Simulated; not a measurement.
Start from SnSe₂ in the CdI2 type structure (space group P-3m1, No. 164; a = 3.840 Å, c = 6.007 Å; layered, stacked along the Cartesian z axis). Axes: x lies along a and z along c of the hexagonal cell.

All numbers come from PBE-D3(BJ), spin-orbit coupling left out.

Before the change:

```
Property     Value
--------  --------
Pressure  0.0 kbar
```

It is then changed as follows: the cell is compressed by 1.50 % along x with no lateral relaxation; the atoms relax in the strained cell.

How does this affect the pressure?

The pressure (mean of the normal stresses, compression positive) goes from zero to 7.7 kbar.

How does this affect the energy relative to the base?

The energy grows by 1.9 meV/atom.

Stability against distortions was not tested.
